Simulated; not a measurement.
Worked example: self-consistent single point of FeIr (R3m, 2 atoms in the cell) in the unnamed code.

Level of theory: PBEsol, default PAW files made with PBE (plane waves; the unnamed code).

```
CELL_PARAMETERS angstrom
      1.35163     0.78037     4.22853
     -1.35163     0.78037     4.22853
      0.00000    -1.56073     4.22853
ATOMIC_POSITIONS crystal
  Fe 0.00394 0.00394 0.00394
  Ir 0.50000 0.50000 0.50000
```
Moments meant for the start (each program seeds them in its own way; μB, in the order of the atoms Fe Ir): 4.0 1.0.

Reference input (self-consistent single point, DFT, PBEsol, plane waves, default PAW files made with PBE): basis.ecutwfc = 420 eV; kpoints.mp_grid.grid = 14 14 14; hamiltonian.xc = pbesol; hamiltonian.pseudopotentials = {kind: paw} (the program's default PAW files); magnetization.spin_polarized = true; scf.occupations.method = gaussian; scf.occupations.width = 0.1 eV. This run's input differs from it in these lines:

Unnamed-code input:
```diff
@@ -12,3 +12,3 @@
 kpoints:
-  mp_grid: { grid: [14, 14, 14] }
+  mp_grid: { grid: [19, 19, 19] }
 hamiltonian:
@@ -19,3 +19,3 @@
 scf:
-  occupations: { method: gaussian, width: 0.1 }
+  occupations: { method: gaussian, width: 0.05 }
 output:
```

The program printed (abridged):

```
SCF iter   1: F=—  HF=-16248.272021 eV  |F-HF|=—  |Δ(HF+E_count)|=         —  Δρ=1.32e-1 (↑1.32e-1 ↓6.98e-2)  dr2=1.48e0  dr2_m=2.31e0  M=2.572 μB ∫|m|=2.635 μB  β_m=0.30  ethr=3.10e-3  ⟨swp⟩=4.5  Hψ=115455  notcnv=0
Mixer restart at iter 1: flushing history
all-band conjugate gradients solve this SCF's bands
preconditioner: auto → none
   [... lines left out ...]
SCF iter  11: F=—  HF=-16247.819379 eV  |F-HF|=—  |Δ(HF+E_count)|=   4.59e-9  Δρ=6.66e-6 (↑6.66e-6 ↓3.69e-6)  dr2=2.36e-8  dr2_m=1.34e-9  M=2.611 μB ∫|m|=2.713 μB  β_m=0.68  ethr=5.11e-10  ⟨swp⟩=2.1  Hψ=43186  notcnv=0  defer=2303
SCF iter  12: F=-16247.819379 eV  HF=-16247.819379 eV  |F-HF|=3.19e-9  |Δ(HF+E_count)|=   1.55e-8  Δρ=2.33e-6 (↑1.99e-6 ↓2.33e-6)  dr2=3.76e-9  dr2_m=2.65e-10  M=2.611 μB ∫|m|=2.713 μB  ethr=7.16e-11  ⟨swp⟩=5.8  Hψ=107489  notcnv=0
SCF 1 converged in 12 iterations: F = -16247.819379 eV  dr2 = 3.76e-9
Magnetization: 2.6114 μB (17.8057 up, 15.1943 down)
Absolute magnetization: 2.7134 μB (∫|ρ↑−ρ↓|, with the PAW one-centre terms)
Spin contamination: 0.0997 ħ² per cell (⟨S²⟩ above its minimum at these occupations)
Per-site moments (μB) at R_I (Å): [(2.4863792592089675, 1.0674981514537016), (0.1409698581259721, 1.0674981514537016)]
Free energy (F): -16247.819379 eV
Internal energy: -16247.816956 eV  (E = F + TS)
E sigma→0 (E₀):  -16247.818167 eV
Entropy (-TS):   -0.002423 eV (-1.212 meV/atom)
Fermi energy:    21.148926 eV
--- Forces (eV/Å), atoms counted from 1 ---
  atom   1  Fe    -0.00000000    -0.00000002    -0.40523650
  atom   2  Ir     0.00000000     0.00000002     0.40524049
--- Stress (GPa, compression-positive) ---
      -12.934868       0.000000      -0.000000
        0.000000     -12.934868       0.000000
       -0.000000       0.000000      -7.477305
  P = ⅓ Tr σ = -11.1157 GPa (-111.157 kbar)
  The stress holds the Pulay correction. Without it, at fixed plane waves, as pw.x and ABINIT print it: P = -11.1876 GPa
```

The run converged in 12 iterations. Against the reference run the free energy stays essentially unchanged (within 1 meV/atom), the pressure stays near -11.12 GPa while the zz stress (positive for compression) goes from -6.50 to -7.48 GPa, the largest force moves little (0.414 to 0.405 eV/Å) and the size of the net moment moves little (1.30 to 1.31 μB/atom).

The starting cell comes from a database of computed structures (which also holds hypothetical and non-ambient phases and stackings), without a prior relaxation at this level. Its lattice was rescaled by up to half a per cent. One atom was moved a little off its site on purpose. With one magnetic atom in the cell only a parallel order is possible. With a pressure of about -11 GPa the cell is away from its equilibrium volume at this level. The unnamed code's pressure includes its estimate of the finite-basis (Pulay) stress.

Cost on one core of a shared machine: roughly 2 min.
